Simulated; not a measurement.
A working input for a sheet of HfS2 (3 atoms in the cell) (DFT, LDA (PW92), plane waves, default PAW files made with PBE):

Input:
```yaml
# HfS2
crystal:
  lattice:
    - [3.689672, 0.000000, 0.000000]
    - [-1.844837, 3.195350, 0.000000]
    - [0.000000, 0.000000, 16.937916]
  atoms:
    - { symbol: Hf, position: [0.000000, 0.000000, 0.500000] }
    - { symbol: S, position: [0.333333, 0.666667, 0.586726] }
    - { symbol: S, position: [0.666667, 0.333333, 0.413274] }
kpoints:
  mp_grid: { grid: [10, 10, 1] }
hamiltonian:
  xc: lda
  pseudopotentials: { kind: paw }
scf:
  occupations: { method: cold, width: 0.0073 Ry }
output:
  forces: true
  eigenvalues: true
  stress: true
```

The run converged in 7 iterations: free energy E − TS (on the zero of these files) -17220.3759 eV; top of the valence band (on the code's own zero) -1.46 eV; gap on the k-point mesh 1.16 eV; pressure averaged over the cell with its vacuum -2.85 GPa; largest force (vector length) 0.980 eV/Å. Each of these slips is then made, one at a time:

(1)
```diff
+efield:
+  axis: 1
+  dipole_correction: true
-  stress: true
```

(2)
```diff
-    - [3.689672, 0.000000, 0.000000]
-    - [-1.844837, 3.195350, 0.000000]
-    - [0.000000, 0.000000, 16.937916]
+    - [6.972470, 0.000000, 0.000000]
+    - [-3.486237, 6.038336, 0.000000]
+    - [0.000000, 0.000000, 32.008022]
```

Predict the outcome of each change.


(1) A dipole correction along a periodic direction. The run converged in 15 iterations without an error; against the sound input the free energy goes up by 2.31 eV/atom, the largest force goes from 0.980 to 87.51 eV/Å and the gap on the mesh goes from 1.159 to 0.392 eV.

(2) Cell lengths in the wrong unit (bohr against Å). The run converged in 17 iterations without an error; against the sound input the free energy rises by 6.31 eV/atom and the largest force goes from 0.980 to 0.694 eV/Å. The positions are fractional, so the atoms move apart with the cell. The runs have no spin polarisation, though such widely spaced open-shell atoms would be magnetic; with spin the energy would rise less.

The starting cell was generated: these elements placed on a structure prototype, without a prior relaxation; it need not be a known phase or ordering of this composition. Its lattice was rescaled in the plane by a random factor within 2.5 % of one. Spin-orbit coupling is off.

Left out of this page: 4 runs of the series outside the window shown, repeating another row's setting, or not comparable; 1 run of the series stopped by limits of time or memory.
